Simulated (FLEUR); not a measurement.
Converging the k-point mesh: Be (P-3m1, 2 atoms in the cell)

```
Be
1.0
    1.13928    -1.97328     0.00000
    1.13928     1.97328     0.00000
    0.00000     0.00000     3.56210
Be
2
Cartesian
  1.13928   0.65776   0.94053
  1.13928  -0.65776   2.67157
```

Method of the run: PBE, all-electron FLAPW (FLEUR), scalar-relativistic valence.

Base settings: Kmax = 4.3 1/bohr; GmaxXC = 12.9 1/bohr; xcFunctional = pbe; jspins = 1; l_soc = F; mode = hist; fermiSmearingEnergy = 0.00367493 Htr; mesh (inpgen div1-3) = 8 8 4; inpgen gamma flag = true; Gmax = 12.9 1/bohr.

Moved along: kpt_gamma.

The second cell is the first with its lattice scaled by 0.98.

Only quantities that move along the ladder and can be compared are tabulated.

The starting cell has typed, rounded lattice constants, without a prior relaxation at this level. Its lattice was rescaled by up to half a per cent. One atom was moved a little off its site on purpose. Values depend on the basis (sphere radii, cutoffs, local orbitals), which need not be converged.

Steps (kpt_div): 3 3 2; 4 4 2; 4 4 3; 5 5 3; 6 6 3; 6 6 4; 7 7 4; 8 8 4; 8 8 5; 9 9 5; 10 10 6; 12 12 7; 14 14 8; 17 17 10; 21 21 12; 26 26 15; 29 29 16; 36 36 20.

**Question.** What is the coarsest kpt_div that holds the energy of the compressed cell less the first within 0.5 meV/atom of the last step, with all finer ones?

**Answer.** 12 12 7; the step before is off by 0.75 meV/atom.

**Question.** What is the coarsest kpt_div that holds the free energy within 1 meV/atom of the last step, with all finer ones?

**Answer.** 26 26 15; the step before is off by 1.5 meV/atom.

| kpt_div | free energy less the last step's (meV/atom) | energy of the compressed cell less the first (meV/atom) |
|---|---|---|
| 3 3 2 | 631.75 | 36.89 |
| 4 4 2 | 226.99 | 14.20 |
| 4 4 3 | 73.72 | 9.91 |
| 5 5 3 | 14.24 | 7.74 |
| 6 6 3 | 52.94 | 9.12 |
| 6 6 4 | 28.42 | 8.73 |
| 7 7 4 | 51.44 | 9.85 |
| 8 8 4 | 19.15 | 7.79 |
| 8 8 5 | 6.54 | 7.59 |
| 9 9 5 | -5.90 | 7.29 |
| 10 10 6 | 11.67 | 8.29 |
| 12 12 7 | -4.24 | 7.33 |
| 14 14 8 | 4.41 | 7.63 |
| 17 17 10 | 1.88 | 7.70 |
| 21 21 12 | 1.47 | 7.61 |
| 26 26 15 | -0.55 | 7.52 |
| 29 29 16 | -0.05 | 7.53 |
| 36 36 20 | 0.00 | 7.54 |

The energy difference between the two cells stays within 1 meV/atom of the last step's from 8 8 4 on, the total only from 26 26 15 on: much of the error is common to both cells and cancels.
